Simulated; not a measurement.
## Zr, response to strain

Base system: Zr in the hcp (Mg type) structure (space group P6_3/mmc, No. 194; a = 3.231 Å, c = 5.179 Å; relaxed with 0.1 eV smearing). Axes: x lies along a and z along c of the hexagonal cell.

Strains are applied to the cell and any free atomic positions relax; under biaxial strain the out-of-plane vector relaxes too; under stress the whole cell relaxes.

Method: PBE (plane waves to 420 eV, PAW, without spin-orbit coupling), earlier PAW set.

Notes on the quantities. pressure: mean of the normal stresses, compression positive.

```json
[
 {"variant": "base", "pressure": "0.0 GPa", "volume per atom": "23.41 Å³", "space group": "P6_3/mmc (No. 194)"},
 {"variant": "biaxial strain −2.39 %, plane normal [001], relaxed out of plane", "pressure": "2.4 GPa", "volume per atom": "22.78 Å³", "space group": "P6_3/mmc (No. 194)"},
 {"variant": "biaxial strain +0.84 %, plane normal [001], relaxed out of plane", "pressure": "-0.9 GPa", "volume per atom": "23.65 Å³", "space group": "P6_3/mmc (No. 194)"},
 {"variant": "biaxial strain +1.13 %, plane normal [001], relaxed out of plane", "pressure": "-1.1 GPa", "volume per atom": "23.73 Å³", "space group": "P6_3/mmc (No. 194)"},
 {"variant": "biaxial strain +4.98 %, plane normal [001], relaxed out of plane", "pressure": "-4.4 GPa", "volume per atom": "24.81 Å³", "space group": "P6_3/mmc (No. 194)"},
 {"variant": "isotropic strain +5.33 %", "pressure": "-11.1 GPa", "volume per atom": "27.35 Å³", "space group": "P6_3/mmc (No. 194)"},
 {"variant": "uniaxial strain ε_xx = −0.83 %", "pressure": "0.8 GPa", "volume per atom": "23.21 Å³", "space group": "Cmcm (No. 63)"},
 {"variant": "uniaxial strain ε_xx = −0.25 %", "pressure": "0.2 GPa", "volume per atom": "23.35 Å³", "space group": "Cmcm (No. 63)"},
 {"variant": "tensor shear ε_yz = −0.96 %", "pressure": "0.0 GPa", "volume per atom": "23.41 Å³", "space group": "C2/m (No. 12)"},
 {"variant": "uniaxial stress, 3 GPa compression along x", "pressure": "–", "volume per atom": "23.13 Å³", "space group": "Cmcm (No. 63)"}
]
```

Beyond what the load breaks, stability against distortions was not tested. The final runs are not spin-polarised.

The program is a quantum-chemistry and plane-wave code.
